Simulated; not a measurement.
Unnamed-code run on Zn₃N₂ (Ia-3, 40 atoms in the cell): self-consistent single point

Level of theory: LDA (PW92), PAW files made with PBE (plane waves; the unnamed code).

The input file:

Unnamed-code input:
```yaml
crystal:
  lattice:
    - [-4.783920, 4.783920, 4.783920]
    - [4.783920, -4.783920, 4.783920]
    - [4.783920, 4.783920, -4.783920]
  atoms:
    - { symbol: N, position: [0.500000, 0.500000, 0.500000] }
    - { symbol: N, position: [0.500000, 0.000000, 0.000000] }
    - { symbol: N, position: [0.000000, 0.000000, 0.500000] }
    - { symbol: N, position: [0.000000, 0.500000, 0.000000] }
    - { symbol: N, position: [0.250000, 0.716500, 0.466500] }
    - { symbol: N, position: [0.750000, 0.783500, 0.033500] }
    - { symbol: N, position: [0.466500, 0.250000, 0.716500] }
    - { symbol: N, position: [0.033500, 0.750000, 0.783500] }
    - { symbol: N, position: [0.716500, 0.466500, 0.250000] }
    - { symbol: N, position: [0.783500, 0.033500, 0.750000] }
    - { symbol: N, position: [0.750000, 0.283500, 0.533500] }
    - { symbol: N, position: [0.250000, 0.216500, 0.966500] }
    - { symbol: N, position: [0.533500, 0.750000, 0.283500] }
    - { symbol: N, position: [0.966500, 0.250000, 0.216500] }
    - { symbol: N, position: [0.283500, 0.533500, 0.750000] }
    - { symbol: N, position: [0.216500, 0.966500, 0.250000] }
    - { symbol: Zn, position: [0.536100, 0.773700, 0.543400] }
    - { symbol: Zn, position: [0.730300, 0.992700, 0.956600] }
    - { symbol: Zn, position: [0.769700, 0.726300, 0.262400] }
    - { symbol: Zn, position: [0.963900, 0.507300, 0.237600] }
    - { symbol: Zn, position: [0.543400, 0.536100, 0.773700] }
    - { symbol: Zn, position: [0.956600, 0.730300, 0.992700] }
    - { symbol: Zn, position: [0.262400, 0.769700, 0.726300] }
    - { symbol: Zn, position: [0.237600, 0.963900, 0.507300] }
    - { symbol: Zn, position: [0.773700, 0.543400, 0.536100] }
    - { symbol: Zn, position: [0.992700, 0.956600, 0.730300] }
    - { symbol: Zn, position: [0.726300, 0.262400, 0.769700] }
    - { symbol: Zn, position: [0.507300, 0.237600, 0.963900] }
    - { symbol: Zn, position: [0.463900, 0.226300, 0.456600] }
    - { symbol: Zn, position: [0.269700, 0.007300, 0.043400] }
    - { symbol: Zn, position: [0.230300, 0.273700, 0.737600] }
    - { symbol: Zn, position: [0.036100, 0.492700, 0.762400] }
    - { symbol: Zn, position: [0.456600, 0.463900, 0.226300] }
    - { symbol: Zn, position: [0.043400, 0.269700, 0.007300] }
    - { symbol: Zn, position: [0.737600, 0.230300, 0.273700] }
    - { symbol: Zn, position: [0.762400, 0.036100, 0.492700] }
    - { symbol: Zn, position: [0.226300, 0.456600, 0.463900] }
    - { symbol: Zn, position: [0.007300, 0.043400, 0.269700] }
    - { symbol: Zn, position: [0.273700, 0.737600, 0.230300] }
    - { symbol: Zn, position: [0.492700, 0.762400, 0.036100] }
kpoints:
  mp_grid: { grid: [3, 3, 3], shift: [0.5, 0.5, 0.5] }
hamiltonian:
  xc: lda
  pseudopotentials: { paw: { folder: ./paw }, kind: paw }
scf:
  occupations: { method: fermi_dirac, width: 0.1 }
output:
  forces: true
  eigenvalues: true
  stress: true
```

Log, with long lists cut:

```
WARN basis.ecutwfc = 420 eV, the default
WARN dft: RAYON_NUM_THREADS=1 ignored (pool sized by the plan → 1); use --threads N
Pseudopotentials: kind: paw
Pseudopotential: N, paw, valence charge 5
Pseudopotential: Zn, paw, valence charge 12
Crystal: 40 atoms, lattice volume = 437.937 Å³
Basis set: ecut = 420 eV, 8583 PW (Γ)
Bands: 224, of which v1, the nominal top of the filled ones, is band 184 counted from 1 (183 counted from 0)
Symmetry: 24 space group operations
Space group: Ia-3 (ITA 206), of the structure as read, at distance tolerance 7.6e-5 Å
k-points: 4 of 27
PAW frozen core: N, regenerated for the run's functional, and the local potential with it
PAW frozen core: Zn, regenerated for the run's functional, and the local potential with it
Initial density: superposition of atomic densities (chi_scale 0.1, normalization cell, long waves kept (reshape's long-wave potential 0.01 eV rms))
Initial wavefunctions: pseudopotential atomic-orbital guess
Eigensolver: davidson
Functional: x = slater, c = lda
SCF iter   1: F=—  HF=-83895.195923 eV  |F-HF|=—  |Δ(HF+E_count)|=         —  Δρ=6.01e-2  dr2=1.66e1  ethr=3.10e-3  ⟨swp⟩=5.8  Hψ=3940  notcnv=0  defer=46
all-band conjugate gradients solve this SCF's bands
preconditioner: auto → Resta (q_TF=auto, 2.650 Å⁻¹)
SCF iter   2: F=—  HF=-83891.846490 eV  |F-HF|=—  |Δ(HF+E_count)|=    3.35e0  Δρ=2.82e-2  dr2=4.40e0  ethr=3.10e-3  ⟨swp⟩=3.0  Hψ=1778  notcnv=0  defer=117
SCF iter   3: F=—  HF=-83890.823500 eV  |F-HF|=—  |Δ(HF+E_count)|=    1.02e0  Δρ=1.38e-2  dr2=5.03e-1  ethr=1.20e-3  ⟨swp⟩=2.0  Hψ=1510  notcnv=0  defer=117
SCF iter   4: F=—  HF=-83890.594270 eV  |F-HF|=—  |Δ(HF+E_count)|=   2.29e-1  Δρ=4.16e-3  dr2=6.39e-2  ethr=1.37e-4  ⟨swp⟩=2.5  Hψ=1771  notcnv=0  defer=105
SCF iter   5: F=—  HF=-83890.578456 eV  |F-HF|=—  |Δ(HF+E_count)|=   1.58e-2  Δρ=9.05e-4  dr2=3.81e-3  ethr=1.74e-5  ⟨swp⟩=2.0  Hψ=1527  notcnv=0  defer=105
SCF iter   6: F=—  HF=-83890.578509 eV  |F-HF|=—  |Δ(HF+E_count)|=   5.23e-5  Δρ=1.85e-4  dr2=1.86e-4  ethr=1.04e-6  ⟨swp⟩=2.0  Hψ=1527  notcnv=0  defer=105
SCF iter   7: F=—  HF=-83890.578474 eV  |F-HF|=—  |Δ(HF+E_count)|=   3.41e-5  Δρ=3.41e-5  dr2=5.05e-6  ethr=5.05e-8  ⟨swp⟩=2.0  Hψ=1307  notcnv=0  defer=105
SCF iter   8: F=—  HF=-83890.578857 eV  |F-HF|=—  |Δ(HF+E_count)|=   3.83e-4  Δρ=2.52e-5  dr2=1.94e-6  ethr=1.37e-9  ⟨swp⟩=2.0  Hψ=1506  notcnv=0  defer=105
SCF iter   9: F=—  HF=-83890.578857 eV  |F-HF|=—  |Δ(HF+E_count)|=   2.47e-7  Δρ=5.35e-6  dr2=1.25e-7  ethr=5.26e-10  ⟨swp⟩=2.8  Hψ=1547  notcnv=0  defer=105
SCF iter  10: F=-83890.578857 eV  HF=-83890.578857 eV  |F-HF|=6.29e-9  |Δ(HF+E_count)|=   3.09e-9  Δρ=1.43e-6  dr2=1.21e-8  ethr=2.72e-11  ⟨swp⟩=13.0  Hψ=4942  notcnv=0
SCF 1 converged in 10 iterations: F = -83890.578857 eV  dr2 = 1.21e-8
SCF converged after 10 iterations
Free energy (F): -83890.578857 eV
Harris-Foulkes:  -83890.578857 eV  (|F-HF|=6.29e-9)
Internal energy: -83890.575200 eV  (E = F + TS)
E sigma→0 (E₀):  -83890.577028 eV
Entropy (-TS):   -0.003657 eV (-0.091 meV/atom)
Fermi energy:    10.990981 eV
--- Per-component energies (eV) ---
  E_band       = 1562.736800
  E_kinetic    = 5612.673686
  E_local      = -45323.868761  (includes V_loc(G=0)·N_el)
  E_nonlocal   = 20362.805757
  E_hartree    = 16928.405596
  E_xc         = -2816.049536
  E_vxc        = -2449.447954  (∫ρ·V_xc dr)
  E_paw        = -45718.892593  (= ΣΔE_a)
  E_vpaw       = -10496.239113  (= ΣTr[D̂ρ^β])
  E_aug_tail   = 0.007239  (compensation charges beyond the density's cutoff)
  E_ewald      = -32974.308737
  E_core_change = 38.652149  (= ΣΔE_core)
  E_smearing   = -0.003657  (= −TS)
  E_closure    = -0.000000  (closes the sum)
  Σ components = -83890.578857   (vs F -83890.578857, Δ=0.00e0)
--- Forces (eV/Å), atoms counted from 1 ---
  atom   1  N      0.00000000    -0.00000000    -0.00000000
  atom   2  N      0.00000000     0.00000000     0.00000000
  atom   3  N      0.00000000     0.00000000     0.00000000
  atom   4  N      0.00000000     0.00000000     0.00000000
  atom   5  N      0.86959355     0.00000000     0.00000000
  atom   6  N     -0.86959355     0.00000000     0.00000000
   [... 29 lines left out ...]
  atom  36  Zn    -0.16660889    -0.29586104     0.35732383
  atom  37  Zn    -0.35732383     0.16660889    -0.29586104
  atom  38  Zn     0.35732383     0.16660889     0.29586104
  atom  39  Zn    -0.35732383    -0.16660889     0.29586104
  atom  40  Zn     0.35732383    -0.16660889    -0.29586104
  max |Σ_I F_I| component: 8.60e-16 eV/Å
--- Stress (GPa, compression-positive) ---
        0.810599      -0.000000       0.000000
       -0.000000       0.810599       0.000000
        0.000000       0.000000       0.810599
  P = ⅓ Tr σ = 0.8106 GPa (8.106 kbar)
  The stress holds the Pulay correction. Without it, at fixed plane waves, as pw.x and ABINIT print it: P = 0.3979 GPa
--- Band table (eV) ---
  k-point 0: bands = ["-5.0206", "-4.5280", "-4.5280", "-4.5265", "-3.9174", "-3.9174", "-3.8247", "-3.8247", "-3.7112", "-3.5893", "-3.5893", "-3.5795", "-3.5492", "-3.4826", "-3.4826", "-3.3961", "2.3644", "2.3644", "2.4388", "2.5331", "2.5331", [...]
  k-point 1: bands = ["-5.2159", "-4.2977", "-4.2578", "-4.2537", "-4.2525", "-3.9792", "-3.9354", "-3.8829", "-3.8269", "-3.6104", "-3.5759", "-3.5548", "-3.5536", "-3.5366", "-3.4456", "-3.2985", "2.2724", "2.2783", "2.3134", "2.5896", "2.6594", [...]
  k-point 2: bands = ["-4.8350", "-4.8349", "-4.3866", "-4.3811", "-4.1065", "-4.1030", "-3.8570", "-3.8367", "-3.7382", "-3.6630", "-3.5583", "-3.4975", "-3.4845", "-3.4398", "-3.3678", "-3.3674", "2.4205", "2.4249", "2.4668", "2.5001", "2.5312", [...]
  k-point 3: bands = ["-4.5046", "-4.5046", "-4.5046", "-4.4911", "-4.4911", "-4.4911", "-3.8215", "-3.8215", "-3.8215", "-3.7097", "-3.4430", "-3.4430", "-3.4430", "-3.3147", "-3.3147", "-3.3147", "2.4969", "2.4969", "2.4969", "2.6153", "2.6153", [...]
```

The run converged in 10 iterations.

The starting cell was generated: these elements placed on a structure prototype, without a prior relaxation; it need not be a known phase or ordering of this composition. Its lattice was rescaled by a random factor within 2.5 % of one. The unnamed code's pressure includes its estimate of the finite-basis (Pulay) stress. Another mesh or the band path of this cell gives a smaller gap than these four k-points do, so a gap read from this run's bands is not converged in the mesh.
